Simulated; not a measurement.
Band offset of AlN/MgO (10-10) on AlN by the potential line-up, from a (10-10) superlattice of 4 layers of AlN and 4 of MgO (both in the wurtzite type), in-plane lattice that of AlN; the cell holds Al8N8Mg8O8 (MgO held in this type, which need not be the stable form). Offsets are the edge of MgO less that of AlN.

Values marked by level come from PBE (plane waves to 420 eV, PAW); HSE06 (plane waves to 420 eV, PAW). Geometries and values that name no level are of the first. No spin–orbit coupling; PBE gaps are too small against experiment. Its k-point mesh 8×5×1, Fermi–Dirac width 0.01 eV. HSE06 ran on meshes of its own (6×4×4); its edges and gaps are taken over the mesh and over extra points off it, mostly where PBE has its edges.

| quantity (eV) | AlN | MgO |
|---|---|---|
| valence edge over the bulk's mean potential (HSE06) | 2.729 | 1.515 |
| conduction edge over the same (HSE06) | 8.110 | 6.677 |

In the superlattice the mean electrostatic potential energy in MgO lies -0.901 eV against that in AlN (PBE).

Work out the offsets and the type of alignment.

Valence: 1.515 − (2.729) + (-0.901) = -2.11 eV. Conduction: 6.677 − (8.110) + (-0.901) = -2.33 eV. The junction is type II (staggered).
